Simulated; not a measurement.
Base system: Na2S in the anti-fluorite structure (space group Fm-3m, No. 225; a = 6.5014 Å). Axes: x, y, z lie along the cube axes.

Computed with PBEsol (PAW; 420 eV plane waves; no spin-orbit coupling).

The change: every lattice vector is stretched by 3.00 %, atoms relaxed at fixed cell.

Question: Predict the stress tensor and what it implies for the stiffness.

Answer: Stress of the strained cell less that of the base (GPa, compression positive):
```
  -2.16    0.00    0.00
   0.00   -2.16    0.00
   0.00    0.00   -2.16
```

Then B = −ΔP/(ΔV/V₀) with ΔV/V₀ = 0.0927 gives secant stiffness values (nonlinear terms included at this strain): B ≈ 23 GPa.

As a check, the harmonic strain energy −½ V₀ Δσ:ε is 14 meV/atom; the computed energy rise is 15 meV/atom.

Whether these cells are dynamically stable was not tested.
